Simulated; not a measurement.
## Point defects in ZrN

Take a 24-atom supercell of ZrN in the rock salt structure (space group Fm-3m, No. 225; a = 4.595 Å) at its relaxed geometry as the base.

One neutral defect a cell, atoms relaxed at fixed cell.

Computed with PBE/PAW, no SOC, earlier PAW set.

```csv
case,pressure,largest displacement of a host atom from its site in the perfect cell
perfect supercell,0.0 GPa,–
Mo on a Zr site,-3.4 GPa,0.04 Å
"P on a N site, symmetric start",10.6 GPa,0.13 Å
"H interstitial (started 1.99 Å from the nearest host atom), symmetric start",2.5 GPa,0.12 Å
"Li interstitial (started 1.62 Å from the nearest host atom), symmetric start",9.0 GPa,0.41 Å
"N interstitial (started 1.99 Å from the nearest host atom), symmetric start",10.3 GPa,0.31 Å
```

In so small a cell the defect repeats every few ångströms: this is an ordered compound, not a dilute defect. Defects with a symmetric start kept the site's symmetry and may sit on a saddle; the others started slightly shaken. The final runs are not spin-polarised. An odd electron count without spin: Zr12HN12, LiZr12N12 and Zr12N13.
